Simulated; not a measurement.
# Energy from pressure between two volumes: CuZn (P4mm, 2 atoms in the cell)

```
CELL_PARAMETERS angstrom
      2.94115     0.00000     0.00000
      0.00000     2.94115     0.00000
      0.00000     0.00000     2.94115
ATOMIC_POSITIONS crystal
  Zn 0.50000 0.50000 0.51700
  Cu 0.00000 0.00000 0.00000
```

Method: PBE (plane waves, PAW).

Settings: basis.ecutwfc = 1010 eV; kpoints.mp_grid.grid = 11 11 11; hamiltonian.xc = pbe; hamiltonian.pseudopotentials = {kind: paw} (the program's default PAW files); scf.occupations.method = gaussian; scf.occupations.width = 0.1 eV. This cutoff ends a ladder whose last two steps agree within 1 meV/atom.

The second cell is the first with its lattice scaled by 0.98, at the same fractional positions.

The starting cell has typed, rounded lattice constants, without a prior relaxation at this level. Its lattice was rescaled by up to half a per cent. One atom was moved a little off its site on purpose. Spin polarisation is off. The program's pressure includes its estimate of the finite-basis (Pulay) stress.

| cell | volume (Å³/atom) | pressure (GPa) | F less the first cell's (meV/atom) |
|---|---|---|---|
| first | 12.7210 | 2.74 | 0.00 |
| second | 11.9729 | 11.78 | ? |

### Question
Estimate the energy of the second cell from the pressures, and the bulk modulus between the two volumes.

### Answer
With P = −dF/dV, the trapezoid gives ΔF ≈ −(P₁ + P₂)/2 · ΔV = −(7.260 GPa) · (-0.7481 Å³) = 33.90 meV/atom (1 eV/Å³ = 160.22 GPa). The modulus at fixed fractional positions is B = −ΔP/Δln V = 149 GPa, a mean over the interval; zero pressure lies outside it, so this is not the modulus at equilibrium. P(V) is curved, so the trapezoid lies high by about |ΔV|³·B·(1 + B′)/(12·V̄²) = 1.07 meV/atom for an assumed B′ = 4, which leaves 32.83 meV/atom. The runs gave 32.68 meV/atom, a miss of 0.15 meV/atom. Cases were kept where this miss is small, so the page shows the method and is no test of it.

Left out of this page: 15 runs of the series outside the window shown, repeating another row's setting, or not comparable.

Keys are those of the program.
